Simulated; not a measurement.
A bare Rh wire along [100], 13 atoms a period, stretched and compressed along its axis from its relaxed period of 3.811 Å, atoms relaxed at each length.

Method: PBE (plane waves to 420 eV, PAW). Mesh 1×1×16. No spin polarisation, so a magnetic state wasn't tested. It repeats along c; a and b span vacuum. An idealised model, cut from the bulk lattice. Only distortions within the start's symmetry and period were free. Buckling under compression is shut out by symmetry and the short period. Energies are free energies at a Fermi–Dirac width of 0.05 eV, from the unstrained cell.

```
strain (%)  energy (meV a period)  axial force (nN)
----------  ---------------------  ----------------
-3.0                          +85             -2.31
-1.5                          +22             -1.21
0.0                             0             -0.02
+1.5                          +21             +1.21
+3.0                          +86             +2.50
+6.0                         +357             +5.08
```

The slope of the force at zero strain is 81 nN.
